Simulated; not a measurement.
# Effect of uniaxial strain ε_yy = −0.85 % on VN

Take VN in the rock salt structure (space group Fm-3m, No. 225; a = 4.118 Å; relaxed with 0.1 eV smearing) as the base. Axes: x, y, z lie along the cube axes.

Perturbation: the cell is compressed by 0.85 % along y with no lateral relaxation, atoms relaxed at fixed cell.

All numbers come from an electronic-structure code, PBE, PAW, cutoff 420 eV, without spin-orbit coupling. Settings: 24×24×24 k-points, 0.1 eV Fermi–Dirac smearing.

The volume per atom shrinks by 0.07 Å³ (8.73 Å³ → 8.66 Å³) and the space group goes from Fm-3m (No. 225) to I4/mmm (No. 139). The shortest interatomic distance shrinks by 0.0175 Å to 2.042 Å and the energy grows by 1.2 meV/atom. The pressure (mean of the normal stresses, compression positive) goes from zero to 2.8 GPa and the band gap is still zero. The stress (xx, yy, zz, yz, xz, xy; compression positive) amounts to (1.4, 5.5, 1.4, 0.0, 0.0, 0.0) GPa.

No phonon test of stability was made. Seeded moments were not kept for the base. The final runs are not spin-polarised.
